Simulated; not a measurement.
## Alloy series in GaN

Start from GaN in the wurtzite structure (space group P6_3mc, No. 186; a = 3.183 Å, c = 5.185 Å).

The other end (x = 1) is GaP in the wurtzite structure (space group P6_3mc, No. 186; a model cell, its experimental status unchecked): 20.10 Å³/atom, gap 1.29 eV; this end may not be an ambient phase.

P replaces a fraction x of N; each row is one arrangement (x, atoms in the cell, starting space group or random), fully relaxed.

Levels (PAW): PBEsol (420 eV, without spin-orbit coupling); r2SCAN (500 eV, spin-orbit coupling left out).

Band gaps by level, all at the geometries relaxed with PBEsol:

```
case                          PBEsol   r2SCAN
---------------------------  -------  -------
base                         1.88 eV  2.35 eV
x(P) = 0.5, 8 atoms, Pmc2_1  0.13 eV      ___
x(P) = 0.75, 8 atoms, P3m1      zero     zero
```

Q: Complete the table.

A: 
- x(P) = 0.5, 8 atoms, Pmc2_1, r2SCAN: 0.53 eV

Single points use the geometry relaxed with PBEsol. These are small ordered cells, not random alloys; other orderings at the same x differ. Whether these cells are dynamically stable was not tested. The final runs are not spin-polarised. This is not the structure that GaP has at room temperature and ambient pressure. The zero or small gap of Ga2PN and Ga4P3N can change with the level of theory.
